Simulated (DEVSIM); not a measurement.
Device: Al/Ta2O5/p-Ge capacitor, at 250 K.

```csv
layer (left to right),material,thickness (nm),Na (cm⁻³)
1,Ta2O5,6.80,-
2,Ge,1400,1.9e17
```

Metal gate on the left, work function 4.1 eV. Fixed charge at the semiconductor interface 0 cm⁻² (in units of +e); interface traps 8.4e11 cm⁻² eV⁻¹, uniform in energy, neutral level at 0.7 of the gap above the valence band.

The device is made up for the run: typed textbook-type constants, with dimensions and the other settings drawn at random. Values at 300 K; Nc and Nv go as T^1.5, mobilities as T to minus their exponent, the gap by Varshni's rule with the affinity fixed.

```
parameter         Ta2O5        Ge
----------------  -----  --------
gap (eV)            4.4     0.664
affinity (eV)       3.3         4
permittivity         24        16
Nc (cm⁻³)             -   1.04e19
Nv (cm⁻³)             -      6e18
Varshni α (eV/K)      -  0.000477
Varshni β (K)         -       235
```

DEVSIM, 1D Poisson equation in equilibrium, Boltzmann statistics, complete ionisation; no quantum confinement or tunnelling. Metal contacts follow the ideal Schottky-Mott rule: no Fermi-level pinning, no interface dipoles.

Base results: flat-band voltage (V) -0.53; threshold voltage (band bending 2φF) (V) 0.09; capacitance of the dielectric stack (μF/cm²) 3.13; minimum of the low-frequency capacitance (μF/cm²) 0.325.

**Question.** What follows from this one change: Ta2O5 thickness 0.0068 → 0.0082 μm?

**Answer.** flat-band voltage little changed (-0.54 V); threshold voltage (band bending 2φF) 0.09 → 0.11 V; capacitance of the dielectric stack 3.13 → 2.59 μF/cm²; minimum of the low-frequency capacitance little changed (0.319 μF/cm²).

**Question.** What follows from this one change: fixed charge 0 → 2.25e+12 cm^-2?

**Answer.** flat-band voltage -0.53 → -0.65 V; threshold voltage (band bending 2φF) 0.09 → -0.02 V; capacitance of the dielectric stack little changed (3.13 μF/cm²); minimum of the low-frequency capacitance little changed (0.326 μF/cm²).

**Question.** What follows from this one change: temperature 250 → 350 K?

**Answer.** flat-band voltage -0.53 → -0.45 V; threshold voltage (band bending 2φF) 0.09 → 0.04 V; capacitance of the dielectric stack little changed (3.13 μF/cm²); minimum of the low-frequency capacitance 0.325 → 0.373 μF/cm².

**Question.** What follows from this one change: gate work function 4.1 → 3.95 eV?

**Answer.** flat-band voltage -0.53 → -0.68 V; threshold voltage (band bending 2φF) 0.09 → -0.06 V; capacitance of the dielectric stack little changed (3.13 μF/cm²); minimum of the low-frequency capacitance little changed (0.325 μF/cm²).
